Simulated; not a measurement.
## A computed series for Na: pressure series

The parent structure is Na in the bcc (W type) structure (space group Im-3m, No. 229).

```
CELL_PARAMETERS angstrom
     -2.08477     2.08477     2.08477
      2.08477    -2.08477     2.08477
      2.08477     2.08477    -2.08477
ATOMIC_POSITIONS crystal
  Na 0.00000 0.00000 0.00000
```

Cell and atoms are relaxed at each pressure.

Computed with plane-wave PAW DFT at the PBEsol level (unnamed code 420 eV), no spin-orbit coupling.

Notes on the quantities. enthalpy: H = E + PV relative to the base's energy.

| case | shortest interatomic distance | enthalpy |
|---|---|---|
| base | 3.611 Å | – |
| pressure −1 GPa | 3.827 Å | -0.24 eV/atom |
| pressure 0.3 GPa | 3.568 Å | +0.07 eV/atom |
| pressure 0.7 GPa | 3.518 Å | +0.15 eV/atom |
| pressure 1.5 GPa | 3.441 Å | +0.31 eV/atom |
| pressure 3 GPa | 3.331 Å | +0.59 eV/atom |
| pressure 5 GPa | 3.226 Å | +0.93 eV/atom |
| pressure 7.5 GPa | 3.130 Å | +1.32 eV/atom |
| pressure 10 GPa | 3.057 Å | +1.67 eV/atom |

Load acts through the strain it causes; cell and atoms are relaxed under it. Stability against distortions was not tested. No other phases were tried under pressure.
